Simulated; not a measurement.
Starting geometry of a relaxation of a model of amorphous In9Ga9Zn9O39Mo, as a machine-learned potential (CHGNet) left it. It is a model cell: composition and starting density were chosen by hand, and all elements were melted together.

```yaml
crystal:
  lattice:
    - [9.47571, 0.00000, 0.00000]
    - [0.00000, 9.47571, 0.00000]
    - [0.00000, 0.00000, 9.47571]
  atoms:
    - { symbol: In, position: [0.13941, 0.94948, 0.26158] }
    - { symbol: In, position: [0.62953, 0.75655, 0.10053] }
    - { symbol: In, position: [0.92588, 0.94587, 0.01802] }
    - { symbol: In, position: [0.67676, 0.18242, 0.98834] }
    - { symbol: In, position: [0.36397, 0.13721, 0.84247] }
    - { symbol: In, position: [0.06301, 0.88368, 0.66151] }
    - { symbol: In, position: [0.29899, 0.77134, 0.92613] }
    - { symbol: In, position: [0.91895, 0.63744, 0.83225] }
    - { symbol: In, position: [0.67963, 0.89989, 0.72994] }
    - { symbol: Ga, position: [0.90984, 0.71421, 0.38214] }
    - { symbol: Ga, position: [0.73537, 0.96463, 0.33718] }
    - { symbol: Ga, position: [0.92815, 0.25261, 0.22507] }
    - { symbol: Ga, position: [0.36255, 0.95242, 0.58176] }
    - { symbol: Ga, position: [0.17805, 0.20231, 0.49264] }
    - { symbol: Ga, position: [0.01787, 0.25995, 0.82919] }
    - { symbol: Ga, position: [0.67614, 0.43327, 0.28317] }
    - { symbol: Ga, position: [0.87729, 0.15289, 0.56149] }
    - { symbol: Ga, position: [0.34971, 0.44649, 0.39263] }
    - { symbol: Zn, position: [0.43987, 0.43227, 0.06245] }
    - { symbol: Zn, position: [0.45706, 0.15103, 0.25146] }
    - { symbol: Zn, position: [0.13691, 0.54832, 0.62761] }
    - { symbol: Zn, position: [0.54272, 0.71452, 0.44333] }
    - { symbol: Zn, position: [0.98879, 0.57640, 0.13831] }
    - { symbol: Zn, position: [0.55852, 0.21266, 0.53711] }
    - { symbol: Zn, position: [0.18333, 0.27777, 0.11742] }
    - { symbol: Zn, position: [0.28302, 0.66998, 0.23315] }
    - { symbol: Zn, position: [0.82700, 0.46561, 0.57856] }
    - { symbol: O, position: [0.58930, 0.54353, 0.15294] }
    - { symbol: O, position: [0.13283, 0.86685, 0.04877] }
    - { symbol: O, position: [0.48734, 0.47598, 0.64412] }
    - { symbol: O, position: [0.79810, 0.97600, 0.54896] }
    - { symbol: O, position: [0.56754, 0.05326, 0.38660] }
    - { symbol: O, position: [0.05484, 0.13461, 0.65861] }
    - { symbol: O, position: [0.28555, 0.44861, 0.20194] }
    - { symbol: O, position: [0.73653, 0.26429, 0.19613] }
    - { symbol: O, position: [0.97584, 0.43252, 0.73997] }
    - { symbol: O, position: [0.57628, 0.74765, 0.87513] }
    - { symbol: O, position: [0.21144, 0.39557, 0.51943] }
    - { symbol: O, position: [0.51065, 0.83584, 0.60211] }
    - { symbol: O, position: [0.97937, 0.68931, 0.56369] }
    - { symbol: O, position: [0.36492, 0.63713, 0.42076] }
    - { symbol: O, position: [0.13830, 0.68587, 0.78495] }
    - { symbol: O, position: [0.73221, 0.61376, 0.70146] }
    - { symbol: O, position: [0.92511, 0.90623, 0.31460] }
    - { symbol: O, position: [0.03216, 0.11111, 0.13930] }
    - { symbol: O, position: [0.73944, 0.27970, 0.60036] }
    - { symbol: O, position: [0.27783, 0.93874, 0.77232] }
    - { symbol: O, position: [0.57590, 0.08254, 0.81228] }
    - { symbol: O, position: [0.89035, 0.86662, 0.80568] }
    - { symbol: O, position: [0.08126, 0.68291, 0.27703] }
    - { symbol: O, position: [0.98438, 0.22424, 0.41118] }
    - { symbol: O, position: [0.19672, 0.92144, 0.48325] }
    - { symbol: O, position: [0.63930, 0.40308, 0.89168] }
    - { symbol: O, position: [0.36333, 0.15239, 0.60085] }
    - { symbol: O, position: [0.19810, 0.26139, 0.90501] }
    - { symbol: O, position: [0.99779, 0.38608, 0.09840] }
    - { symbol: O, position: [0.87506, 0.14799, 0.89666] }
    - { symbol: O, position: [0.40334, 0.79817, 0.12435] }
    - { symbol: O, position: [0.25382, 0.15224, 0.30815] }
    - { symbol: O, position: [0.71456, 0.97301, 0.11525] }
    - { symbol: O, position: [0.69897, 0.76315, 0.33345] }
    - { symbol: O, position: [0.38664, 0.55633, 0.90140] }
    - { symbol: O, position: [0.83045, 0.51268, 0.37542] }
    - { symbol: O, position: [0.45878, 0.21649, 0.05440] }
    - { symbol: O, position: [0.51822, 0.34774, 0.37476] }
    - { symbol: O, position: [0.85344, 0.69827, 0.03742] }
    - { symbol: Mo, position: [0.56131, 0.54648, 0.79693] }
```

Level of theory: PBE, scalar-relativistic without spin-orbit coupling (plane waves to 420 eV, PAW). Sampling: the zone centre alone; Fermi-Dirac width 0.02 eV; no spin polarisation. The cell may change its shape at fixed volume.

Cut-offs for bonds: In-In 3.12 Å, In-Ga 2.90 Å, In-Zn 2.90 Å, In-O 2.50 Å, In-Mo 3.08 Å, Ga-Ga 2.68 Å, Ga-Zn 2.68 Å, Ga-O 2.36 Å, Ga-Mo 2.86 Å, Zn-Zn 2.68 Å, Zn-O 2.46 Å, Zn-Mo 2.86 Å, O-O 1.58 Å, O-Mo 2.42 Å, Mo-Mo 3.04 Å. Two cations that share two anions don't count as bonded, nor two that share one unless they lie closer than In-In 3.04 Å, In-Ga 2.82 Å, In-Zn 2.82 Å, In-Mo 3.00 Å, Ga-Ga 2.61 Å, Ga-Zn 2.61 Å, Ga-Mo 2.78 Å, Zn-Zn 2.61 Å, Zn-Mo 2.78 Å, Mo-Mo 2.95 Å.

Q: What does the relaxation do?

A: The energy falls by 11 meV/atom in 35 steps, and the largest force component goes from 0.99 to 0.018 eV/Å. Self-consistency was reached. Stress components of up to 2.1 GPa stay. Mean coordination at one set of cut-offs (metal atoms count anions alone where O, N, F or Cl are present): In 5.44 to 5.44, Ga 4.33 to 4.44, Zn 3.89 to 4.11, O 3.28 to 3.36, Mo 5.00 to 5.00.

Q: How do the atoms move (Å, apart from the cell's own change and a common shift)?

A: 
| atom | dx | dy | dz |
|---|---|---|---|
| O57 | -0.10 | 0.39 | -0.60 |
| Ga13 | 0.38 | 0.24 | -0.53 |
| In3 | -0.06 | -0.55 | 0.38 |
| O50 | -0.21 | -0.56 | 0.26 |
| O30 | 0.28 | 0.46 | -0.37 |
| Zn21 | 0.26 | 0.44 | -0.39 |
| Zn23 | -0.32 | -0.40 | 0.20 |
| O29 | 0.07 | -0.34 | 0.42 |
| Ga15 | -0.03 | 0.40 | 0.33 |
| Zn26 | -0.39 | 0.19 | 0.05 |
| O45 | -0.22 | -0.26 | -0.25 |
| In6 | 0.31 | 0.17 | 0.15 |
| Zn22 | -0.20 | -0.20 | 0.24 |
| O47 | -0.02 | 0.09 | 0.35 |
| Ga17 | -0.02 | -0.01 | 0.35 |
| In4 | 0.03 | 0.22 | -0.27 |
| O40 | 0.10 | 0.30 | 0.13 |
| O60 | -0.08 | -0.30 | 0.13 |
| O46 | -0.03 | 0.04 | -0.33 |
| O41 | -0.31 | -0.04 | 0.10 |
| O56 | -0.09 | -0.27 | -0.15 |
| Ga12 | -0.08 | -0.29 | -0.08 |
| In8 | 0.21 | 0.17 | -0.14 |
| In1 | -0.06 | 0.29 | 0.08 |
| O58 | 0.05 | -0.24 | 0.17 |
| O61 | -0.05 | -0.10 | 0.28 |
| O52 | 0.27 | -0.02 | -0.11 |
| O32 | -0.26 | -0.12 | -0.05 |
| O53 | 0.02 | 0.04 | -0.27 |
| In2 | -0.02 | -0.21 | 0.15 |
| O42 | 0.23 | 0.12 | -0.02 |
| O66 | 0.04 | -0.25 | 0.03 |
| Ga11 | -0.13 | -0.17 | 0.12 |
| O62 | 0.17 | 0.10 | -0.14 |
| O31 | -0.16 | 0.17 | 0.02 |
| O64 | 0.04 | 0.18 | -0.14 |
| Mo67 | 0.15 | 0.11 | -0.13 |
| O33 | 0.14 | -0.14 | -0.09 |
| O49 | 0.09 | 0.11 | 0.15 |
| Ga16 | -0.03 | -0.19 | 0.07 |
| O34 | -0.08 | 0.12 | -0.14 |
| O59 | -0.04 | 0.15 | -0.12 |
| Zn27 | 0.12 | -0.14 | 0.06 |
| O36 | 0.06 | 0.17 | 0.03 |
| Zn20 | 0.05 | 0.14 | -0.10 |
| Zn25 | 0.11 | 0.13 | 0.05 |
| O35 | -0.07 | -0.14 | -0.07 |
| O28 | 0.06 | -0.16 | 0.01 |
| O43 | 0.16 | 0.06 | -0.02 |
| O65 | -0.14 | -0.08 | -0.05 |
| Zn24 | -0.05 | 0.10 | 0.12 |
| Ga14 | -0.07 | 0.14 | 0.04 |
| In7 | 0.14 | 0.04 | 0.08 |
| O44 | -0.01 | -0.15 | 0.00 |
| Ga10 | -0.08 | -0.03 | 0.11 |
| O51 | -0.04 | -0.13 | -0.02 |
| Zn19 | -0.01 | 0.10 | -0.07 |
| Ga18 | -0.07 | 0.04 | -0.10 |
| O63 | -0.07 | -0.10 | -0.01 |
| O39 | -0.05 | 0.08 | 0.07 |
| O37 | 0.11 | -0.03 | 0.03 |
| O55 | 0.04 | 0.10 | 0.01 |
| In9 | 0.03 | -0.02 | 0.08 |
| O48 | 0.01 | -0.02 | -0.06 |
| O54 | 0.02 | 0.05 | -0.02 |
| In5 | -0.05 | -0.02 | 0.00 |
| O38 | -0.01 | 0.02 | 0.01 |
